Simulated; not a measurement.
```
CELL_PARAMETERS angstrom
      4.19648     0.00000     0.00000
      0.00000     6.82890     0.00000
      0.00000     0.00000    25.60563
ATOMIC_POSITIONS crystal
  Zn 0.00000 0.00825 0.99936
  S  0.00000 0.36990 0.00417
  Zn 0.50000 0.50185 0.04091
  S  0.50000 0.87066 0.03541
  Zn 0.50000 0.99971 0.12126
  S  0.50000 0.37005 0.12629
  Zn 0.00000 0.49999 0.16326
  S  0.00000 0.86995 0.15848
  Zn 0.00000 0.00008 0.24416
  S  0.00000 0.36990 0.24889
  Zn 0.50000 0.50002 0.28594
  S  0.50000 0.86992 0.28127
  Zn 0.50000 0.00000 0.36692
  S  0.50000 0.36989 0.37157
  Zn 0.00000 0.50000 0.40866
  S  0.00000 0.86989 0.40401
  Zn 0.00000 0.00002 0.48965
  S  0.00000 0.36992 0.49431
  Zn 0.50000 0.50008 0.53142
  S  0.50000 0.86990 0.52669
  Zn 0.50000 0.99999 0.61232
  S  0.50000 0.36995 0.61710
  Zn 0.00000 0.49971 0.65432
  S  0.00000 0.87005 0.64929
  Zn 0.00000 0.00185 0.73467
  S  0.00000 0.37066 0.74017
  Zn 0.50000 0.50825 0.77623
  S  0.50000 0.86990 0.77142
  Cd 0.50000 0.01393 0.86435
  S  0.50000 0.39390 0.86303
  Cd 0.00000 0.51393 0.91124
  S  0.00000 0.89390 0.91256
```

Method: PBE (plane waves to 420 eV, PAW). Scalar-relativistic, without spin–orbit coupling; PBE gaps are too small against experiment. Its k-point mesh 6×4×1, Fermi–Dirac width 0.01 eV.

### Question
This cell holds two materials in layers. Name them, and give its gap.

### Answer
A (10-10) superlattice of 7 layers of ZnS and 1 of CdS (both in the wurtzite type), in-plane lattice that of CdS; the cell holds Zn14S16Cd2 (ZnS held in this type, which need not be the stable form).
```
Property                                                                                          Value
----------------------------------------------------------------------  -------------------------------
strain of bulk ZnS held on this lattice, in plane and along the normal  +9.14 and +8.30 %, then -5.61 %
PBE gap of the superlattice over the mesh and listed points off it                              1.14 eV
```
